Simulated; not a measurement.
# Worked example: self-consistent single point of a (100) slab of ZnS (cut from a parent of space group no. 186; 12 atoms in the cell) in the unnamed code

Level of theory: PBEsol, default PAW files made with PBE (plane waves; the unnamed code).

Input as run:

Unnamed-code input:
```yaml
# ZnS
crystal:
  lattice:
    - [3.800900, 0.000000, 0.000000]
    - [0.000000, 6.228700, 0.000000]
    - [0.000000, 0.000000, 21.680613]
  atoms:
    - { symbol: Zn, position_ang: [0.950225, 6.228700, 6.999998] }
    - { symbol: Zn, position_ang: [2.850675, 3.114350, 8.097210] }
    - { symbol: S, position_ang: [0.950225, 2.335762, 6.999998] }
    - { symbol: S, position_ang: [2.850675, 5.450112, 8.097210] }
    - { symbol: Zn, position_ang: [2.850675, 6.228700, 10.291700] }
    - { symbol: Zn, position_ang: [0.950225, 3.114350, 11.388913] }
    - { symbol: S, position_ang: [2.850675, 2.335762, 10.291700] }
    - { symbol: S, position_ang: [0.950225, 5.450112, 11.388913] }
    - { symbol: Zn, position_ang: [0.950225, 6.228700, 13.583403] }
    - { symbol: Zn, position_ang: [2.850675, 3.114350, 14.680615] }
    - { symbol: S, position_ang: [0.950225, 2.335762, 13.583403] }
    - { symbol: S, position_ang: [2.850675, 5.450112, 14.680615] }
basis:
  ecutwfc: 420.0
kpoints:
  mp_grid: { grid: [5, 3, 1] }
hamiltonian:
  xc: pbesol
  pseudopotentials: { kind: paw }
scf:
  occupations: { method: fermi_dirac, width: 0.02 }
output:
  forces: true
  eigenvalues: true
  stress: true
```

The program printed (abridged):

```
WARN dft: RAYON_NUM_THREADS=1 ignored (pool sized by the plan → 1); use --threads N
Pseudopotentials: kind: paw
Pseudopotential: Zn, paw, valence charge 12
Pseudopotential: S, paw, valence charge 6
Crystal: 12 atoms, lattice volume = 513.281 Å³
Basis set: ecut = 420 eV, 10117 PW (Γ), exchange–correlation on 54×90×300 points (8 copies of the dense FFT grid, shifted against one another)
Bands: 66, of which v1, the nominal top of the filled ones, is band 54 counted from 1 (53 counted from 0)
Symmetry: 4 space group operations
Space group: Pmn21 (ITA 31), of the structure as read, at distance tolerance 8.0e-5 Å
k-points: 6 of 15 (time reversal used)
PAW frozen core: Zn, regenerated for the run's functional, and the local potential with it
PAW frozen core: S, regenerated for the run's functional, and the local potential with it
Initial density: superposition of atomic densities (neutral atoms: chi_scale 0, normalization atom), corrected by the library's trained network
Initial wavefunctions: pseudopotential atomic-orbital guess
Eigensolver: davidson
Functional: x = pbesol(κ = 0.804, μ = 0.12345679012345678), c = pbesol(β = 0.046)
SCF iter   1: F=—  HF=-25002.080786 eV  |F-HF|=—  |Δ(HF+E_count)|=         —  Δρ=3.39e-3  dr2=7.68e-2  ethr=1.77e-3  ⟨swp⟩=10.0  Hψ=2014  notcnv=0  defer=6
all-band conjugate gradients solve this SCF's bands
preconditioner: auto → Resta (q_TF=auto, 2.104 Å⁻¹)
SCF iter   2: F=—  HF=-25002.062239 eV  |F-HF|=—  |Δ(HF+E_count)|=   1.85e-2  Δρ=1.05e-3  dr2=9.21e-3  ethr=7.11e-5  ⟨swp⟩=3.0  Hψ=755  notcnv=0  defer=26
SCF iter   3: F=—  HF=-25002.061159 eV  |F-HF|=—  |Δ(HF+E_count)|=   1.08e-3  Δρ=8.21e-4  dr2=2.15e-3  ethr=8.53e-6  ⟨swp⟩=2.0  Hψ=735  notcnv=0  defer=26
SCF iter   4: F=—  HF=-25002.060465 eV  |F-HF|=—  |Δ(HF+E_count)|=   6.93e-4  Δρ=2.17e-4  dr2=2.08e-4  ethr=1.99e-6  ⟨swp⟩=2.0  Hψ=654  notcnv=0  defer=26
SCF iter   5: F=—  HF=-25002.060559 eV  |F-HF|=—  |Δ(HF+E_count)|=   9.41e-5  Δρ=5.06e-5  dr2=2.40e-5  ethr=1.92e-7  ⟨swp⟩=2.7  Hψ=679  notcnv=0  defer=26
SCF iter   6: F=—  HF=-25002.060420 eV  |F-HF|=—  |Δ(HF+E_count)|=   1.39e-4  Δρ=2.92e-5  dr2=3.27e-6  ethr=2.22e-8  ⟨swp⟩=2.0  Hψ=668  notcnv=0  defer=26
SCF iter   7: F=—  HF=-25002.060422 eV  |F-HF|=—  |Δ(HF+E_count)|=   2.34e-6  Δρ=2.20e-5  dr2=1.50e-6  ethr=3.03e-9  ⟨swp⟩=2.0  Hψ=694  notcnv=0  defer=26
SCF iter   8: F=-25002.060422 eV  HF=-25002.060422 eV  |F-HF|=5.20e-8  |Δ(HF+E_count)|=   1.33e-7  Δρ=3.60e-6  dr2=8.22e-8  ethr=9.26e-11  ⟨swp⟩=13.0  Hψ=2241  notcnv=0
SCF 1 converged in 8 iterations: F = -25002.060422 eV  dr2 = 8.22e-8
SCF converged after 8 iterations
Free energy (F): -25002.060422 eV
Harris-Foulkes:  -25002.060422 eV  (|F-HF|=5.20e-8)
Internal energy: -25002.060422 eV  (E = F + TS)
E sigma→0 (E₀):  -25002.060422 eV
Fermi energy:    0.572528 eV
--- Per-component energies (eV) ---
  E_band       = -623.872783
  E_kinetic    = 1423.934173
  E_local      = -62281.854434  (includes V_loc(G=0)·N_el)
  E_nonlocal   = 3865.717379
  E_hartree    = 29806.684553
  E_xc         = -1387.051690
  E_vxc        = -834.268277  (∫ρ·V_xc dr)
  E_paw        = -14252.899009  (= ΣΔE_a)
  E_vpaw       = -2410.739944  (= ΣTr[D̂ρ^β])
  E_aug_tail   = -0.002214  (compensation charges beyond the density's cutoff)
  E_ewald      = 17818.254995
  E_core_change = 5.155825  (= ΣΔE_core)
  E_smearing   = -0.000000  (= −TS)
  E_closure    = -0.000000  (closes the sum)
  Σ components = -25002.060422   (vs F -25002.060422, Δ=0.00e0)
--- Forces (eV/Å), atoms counted from 1 ---
  atom   1  Zn     0.00000000     1.11489211     1.32441564
  atom   2  Zn    -0.00000000    -0.54462683    -0.36665090
  atom   3  S     -0.00000000    -0.35975263    -0.27806735
  atom   4  S     -0.00000000    -0.34307551    -0.88954896
  atom   5  Zn     0.00000000     0.14442734     0.26257009
  atom   6  Zn     0.00000000     0.14442734    -0.26257009
  atom   7  S      0.00000000    -0.01186527     0.38825770
  atom   8  S      0.00000000    -0.01186527    -0.38825770
  atom   9  Zn    -0.00000000    -0.54462683     0.36665090
  atom  10  Zn     0.00000000     1.11489211    -1.32441564
  atom  11  S     -0.00000000    -0.34307551     0.88954896
  atom  12  S     -0.00000000    -0.35975263     0.27806735
  max |Σ_I F_I| component: 1.57e-6 eV/Å
--- Stress (GPa, compression-positive) ---
       -1.002182      -0.000000      -0.000000
       -0.000000      -1.828963      -0.000000
       -0.000000      -0.000000      -0.580263
  P = ⅓ Tr σ = -1.1371 GPa (-11.371 kbar)
  The stress holds the Pulay correction. Without it, at fixed plane waves, as pw.x and ABINIT print it: P = -1.1640 GPa
--- Band table (eV; the first three rows and the last of 6) ---
  k-point 0: bands = ["-13.4218", "-13.1287", "-12.7145", "-12.3854", "-11.6463", "-11.6030", "-6.9463", "-6.9405", "-6.9386", "-6.9224", "-6.7430", "-6.7251", "-6.6905", "-6.6682", "-6.6546", "-6.6123", "-6.6095", "-6.5917", "-6.5864", "-6.5478", [...]
  k-point 1: bands = ["-13.2550", "-13.0766", "-12.6909", "-12.5709", "-11.7123", "-11.6793", "-6.9578", "-6.9445", "-6.9393", "-6.9383", "-6.8090", "-6.8088", "-6.7148", "-6.6727", "-6.6420", "-6.6219", "-6.6192", "-6.5956", "-6.5843", "-6.5731", [...]
  k-point 2: bands = ["-13.2460", "-12.9951", "-12.5951", "-12.3142", "-11.5575", "-11.5339", "-6.9290", "-6.9276", "-6.8582", "-6.8390", "-6.7334", "-6.7137", "-6.6787", "-6.6439", "-6.6322", "-6.6306", "-6.6111", "-6.6023", "-6.5703", "-6.5321", [...]
  k-point 5: bands = ["-12.7909", "-12.7335", "-12.3861", "-12.3309", "-11.4083", "-11.4079", "-6.8559", "-6.8549", "-6.7939", "-6.7929", "-6.7186", "-6.7146", "-6.6865", "-6.6851", "-6.6278", "-6.6106", "-6.5830", "-6.5762", "-6.5720", "-6.4819", [...]
```

The run converged in 8 iterations.

The starting cell has typed, rounded lattice constants, without a prior relaxation at this level. The slab is cut from that crystal, and its faces are unrelaxed. Its lattice was rescaled by up to half a per cent. Spin polarisation is off, though cut faces can carry moments; a gap of a slab can lie between surface states. Forces in this geometry exceed 1 eV/Å.
